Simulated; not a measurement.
Zinc-blende GaN (strained to I-4m2), r2SCAN with spin-orbit coupling, rigid bands run with an electronic-structure code: Condition of this run: biaxial stress in (001) of -16 GPa (compression positive) (the target of the relaxation). band gap 1.34 eV, N_c = 1.38e18 cm⁻³ and N_v = 1.05e19 cm⁻³ at 300 K, conductivity masses along y (a = (0.00, 2.43, 2.03) Å; b = (2.43, 0.00, 2.03) Å; c = (2.43, 2.43, 0.00) Å) of 0.160 mₑ (electrons) and 1.01 mₑ (holes). Take k_BT = 0.02585 eV.

Q: A film of it is 8 nm thick, with its normal along the direction named. Estimate the confinement energies in an infinite well.

A: ħ²π²/(2m t²) = 0.376 eV·nm²/(m/mₑ × t²) gives 36.7 meV for electrons and 5.82 meV for holes, so the gap would widen to about 1.38 eV. Finite barriers and nonparabolic bands lower this, and with several valleys or bands the heaviest mass along the normal sets the lowest level, not this average.

Q: What thermal injection velocity √(2k_BT/πm) limits a ballistic channel along the direction named?

A: 1.35e7 cm/s for electrons and 5.35e6 cm/s for holes, a ratio of √(m_h/m_e) = 2.51, for dilute carriers.

Q: Find the intrinsic carrier density and the intrinsic Fermi level.

A: n_i = √(N_c N_v) exp(−E_g/2k_BT) = 3.81e18 × exp(−25.92) = 2.1e7 cm⁻³. The level lies (k_BT/2) ln(N_v/N_c) = 26 meV from mid-gap (positive towards the conduction band). Each 0.1 eV added to the gap lowers n_i by a factor of 6.9.

Rigid, parabolic bands with the computed gap; masses take one relaxation time for all states. Geometry: cell and atoms relaxed with PBEsol.
